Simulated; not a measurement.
**Effect of isotropic strain −0.18 % on TaC**

The reference is TaC in the rock salt structure (space group Fm-3m, No. 225; a = 4.462 Å).

Modification: an isotropic linear strain of −0.18 %; the atoms relax in the strained cell.

The values are results of r2SCAN, without spin-orbit coupling, not measurements. Settings: 18×18×18 k-points, 0.05 eV Fermi–Dirac smearing.

| quantity | base | changed | shift |
|---|---|---|---|
| volume per atom | 11.11 Å³ | 11.05 Å³ | -0.06 Å³ |
| space group | Fm-3m (No. 225) | Fm-3m (No. 225) | – |
| shortest interatomic distance | 4.216 bohr | 4.209 bohr | -0.0076 bohr |
| energy relative to the base (free energy F) | 0 meV/atom | +0.3 meV/atom | +0.3 meV/atom |
| pressure | 0.0 GPa | 1.9 GPa | +1.9 GPa |
| band gap | zero | zero | – |

Final structure:

```
TaC
1.0
    0.00000     2.22714     2.22714
    2.22714     0.00000     2.22714
    2.22714     2.22714     0.00000
C Ta
1 1
Direct
  0.00000   0.00000   0.00000
  0.50000   0.50000   0.50000
```

Cost of the whole job for the changed cell (relaxation, final SCF and bands): about 17 core-seconds (a rough figure).

Stability against distortions was not tested. All final runs are without spin polarisation. An odd electron count without spin: TaC.
